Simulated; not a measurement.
Mg2C3 (Pnnm, No. 58; structure not from a measured cell) was calculated with PBE-D4 (plane waves, PAW).

Numerical settings: plane-wave cutoff 500 eV, 8×6×10 k mesh (along the axes of the cell as run), gaussian smearing 0.02 eV, scalar-relativistic PAW data made under PBE.

Cell (relaxed at this level; an interatomic distance lies near a switch of the D4 dispersion term, which can move the cell):

```xyz
10
Lattice="5.2762 0.0000 0.0000 0.0000 6.3967 0.0000 0.0000 0.0000 3.7028" Properties=species:S:1:pos:R:3 pbc="T T T"
Mg     4.7073     1.3338     1.8514
Mg     0.5689     5.0629     1.8514
Mg     2.0692     1.8645     0.0000
Mg     3.2071     4.5321     0.0000
C      3.7340     5.6447     1.8514
C      1.5422     0.7520     1.8514
C      1.0959     3.9503     0.0000
C      4.1803     2.4464     0.0000
C      0.0000     3.1983     0.0000
C      2.6381     0.0000     1.8514
```

Task: Estimate the band gap that the calculation returns.

Result: 
- band gap: 1.64 eV (on the SCF k mesh)

Note: the relaxation could not lower the start's symmetry, so the cell can be a saddle point above a distorted one.

The computed numbers hold no vibrational or temperature effects.

It cost roughly 2.6 core-minutes of CPU time.
